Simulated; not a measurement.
ZnS (F-43m), the program with PBEsol with spin-orbit coupling, rigid bands: Condition of this run: hydrostatic pressure -2 GPa (the target of the relaxation). band gap 1.95 eV, N_c = 1.72e18 cm⁻³ and N_v = 4.94e19 cm⁻³ at 300 K, conductivity masses of 0.174 mₑ (electrons) and 0.872 mₑ (holes). Take k_BT = 0.02585 eV.

A film of it is 8 nm thick. Estimate the confinement energies in an infinite well.

ħ²π²/(2m t²) = 0.376 eV·nm²/(m/mₑ × t²) gives 33.8 meV for electrons and 6.74 meV for holes, so the gap would widen to about 1.99 eV. Finite barriers and nonparabolic bands lower this, and with several valleys or bands the heaviest mass along the normal sets the lowest level, not this average.

Find the intrinsic carrier density and the intrinsic Fermi level.

n_i = √(N_c N_v) exp(−E_g/2k_BT) = 9.22e18 × exp(−37.71) = 3.8e2 cm⁻³. The level lies (k_BT/2) ln(N_v/N_c) = 43 meV from mid-gap (positive towards the conduction band). Each 0.1 eV added to the gap lowers n_i by a factor of 6.9.

What thermal injection velocity √(2k_BT/πm) limits a ballistic channel?

1.29e7 cm/s for electrons and 5.76e6 cm/s for holes, a ratio of √(m_h/m_e) = 2.24, for dilute carriers.

Rigid, parabolic bands with the computed gap; masses take one relaxation time for all states.
